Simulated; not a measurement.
By hand: formation energy of SiC (R-3m) from the elements

Consider the formation energy of SiC (R-3m) from the elements. Reaction: C (graphite) + Si (diamond) → SiC (R-3m). Negative: the products are lower in energy. The value is per atom of the solid.

SiC (R-3m), 4 atoms in the cell; this is a structure built by hand that this text hasn't matched to a measured one. It has Si–Si and C–C bonds beside the Si–C ones, unlike ordinary silicon carbide, where each atom bonds only to the other element. Conventional cell: a = b = 3.0752 Å, c = 15.9139 Å, α = β = 90.00°, γ = 120.00°.

Method: PAW, neutral cells at 0 K with nuclei at rest, on structures from PBE+D3(BJ). The program runs with its default PAW set. Other levels take these structures. The lattices are those relaxed with PBE+D3(BJ), so at other levels the solids can be strained, which adds to the spread.

Total energies of the cells in eV, at zero smearing width. They compare only within one column; the weights balance every element.

```csv
cell,atoms,weight,r2SCAN+D4,LDA
SiC (R-3m),4,+2,-1781.59881,-1703.02874
C (graphite),4,−1,-1006.96431,-971.91362
Si (diamond),2,−2,-1278.37031,-1217.29451
```

r2SCAN+D4: 2 × (-1781.59881) − (-1006.96431) − 2 × (-1278.37031) = 0.507 eV; dividing by 8 atoms gives 0.06 eV/atom.

LDA: 2 × (-1703.02874) − (-971.91362) − 2 × (-1217.29451) = 0.445 eV; dividing by 8 atoms gives 0.06 eV/atom.

What follows from the r2SCAN+D4 value: A formula unit of SiC has 2 atoms, so it forms with 0.0634 × 2 = 0.127 eV, or about 12 kJ/mol at 96.485 kJ/mol per eV.
